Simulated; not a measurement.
A structure of PtSe2 on PtSe2 (PtSe2 octahedral (1T); facing atoms over hollows or bridges) off equilibrium:

```
CELL_PARAMETERS angstrom
      3.70673     0.00000     0.00000
     -1.85337     3.21013     0.00000
      0.00000     0.00000    26.54000
ATOMIC_POSITIONS crystal
  Se 0.66667 0.33333 0.33911
  Pt 0.00000 0.00000 0.38847
  Se 0.33333 0.66667 0.43783
  Se 0.83333 0.66667 0.56217
  Pt 0.16667 0.33333 0.61153
  Se 0.50000 0.00000 0.66089
```

All values below come from PBE+D3(BJ) (plane waves to 420 eV, PAW). Scalar-relativistic, without spin–orbit coupling. Its k-point mesh 9×9×1, Fermi–Dirac width 0.01 eV. A dipole correction is on.

Task: What forces act on the atoms (eV/Å, in the order given)?

Result: 
```
atom     Fx      Fy      Fz
----  -----  ------  ------
Se1   0.000   0.006  -0.186
Pt2   0.000  -0.017   0.093
Se3   0.000   0.017   0.220
Se4   0.000  -0.017  -0.220
Pt5   0.000   0.017  -0.093
Se6   0.000  -0.006   0.186
```
